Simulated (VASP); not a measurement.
K2S: transverse stress against strain

K2S (antifluorite, Fm-3m, 34.589 Å³/atom and stress up to 0.06 GPa in the relaxed cell, cube axes along x, y and z) under a strain ε along a cube axis (axis z), the other axes held. PBE in VASP (plane waves, PAW), 480 eV, 8×8×8 Γ-centred mesh, Gaussian smearing 0.05 eV; ions are relaxed, or left where forces stay under 0.02 eV/Å, within the symmetry of each cell. Stress is positive for a compressed cell.

Here s stands for strain and y for stress xx.

```
strain (%)  stress xx (GPa)
----------  ---------------
-3.00                     ?
-1.50                  0.22
-1.00                  0.17
-0.50                  0.11
0.00                   0.06
0.50                   0.00
1.00                  -0.05
1.50                  -0.10
```

Fit y of the 7 rows that show it with a straight line. Means: s 0, y 0.059. About the means, the sum of products is -0.75500 and the sum of squares of s is 7.0000; the slope is their ratio. Least squares gives y = 0.059 - 0.1079·s. Residuals (row less fit): -0.001, 0.003, -0.003, 0.001, -0.005, -0.001, 0.003; standard error 0.003 (degrees of freedom: 5). The slope gives the elastic constant C12 = 10.8 ± 0.1 GPa (± standard error of the fit, which holds the terms cut off).

### Question
Predict the withheld y at s = -3.00 from the fit, and compare with the calculation.

### Answer
y = 0.059 - 0.1079 × (-3.0) = 0.383 GPa. The calculation gives 0.42 GPa, 0.037 GPa above the prediction (7.1 % of the range of y in the table). The row lies outside the fitted rows, so this is an extrapolation. The scatter of the fitted rows lies at the last printed digit.

A polynomial of degree 2 through the 12 other runs of the series gives 0.41 there, so most of the miss is curvature that the fit leaves out. Rows are the converged runs of the series near zero and its far end, less any whose ions stayed unrelaxed beside relaxed ones; series whose fitted rows scatter by over a few per cent of the range, as at a crossing or softening among them, aren't shown in this form. Most that stay on the fit to the last digits aren't either.
